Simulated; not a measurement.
**A computed series for BaTiO3: response to strain**

Consider BaTiO$_{3}$ (space group P4mm, No. 99; a = 3.955 Å, c = 4.044 Å). Axes: x, y, z lie along a, b, c of the conventional cell.

Strains are applied to the cell and any free atomic positions relax.

Computed with PBEsol (PAW, scalar-relativistic without spin-orbit coupling).

Candidates:
(a) strain tensor (xx, yy, zz, yz, xz, xy) = (+0.23, −0.63, +1.02, +1.33, +0.32, −1.00) %
(b) isotropic strain −2.34 %
(c) uniaxial strain ε_yy = −2.96 %

For the base:

```
Item        Value
--------  -------
Band gap  1.85 eV
```

Question: Order them by band gap, highest first.

Answer: (a) strain tensor (xx, yy, zz, yz, xz, xy) = (+0.23, −0.63, +1.02, +1.33, +0.32, −1.00) % (2.01 eV), (b) isotropic strain −2.34 % (1.94 eV), (c) uniaxial strain ε_yy = −2.96 % (1.90 eV)

No phonon test of stability was made. All final runs are without spin polarisation.
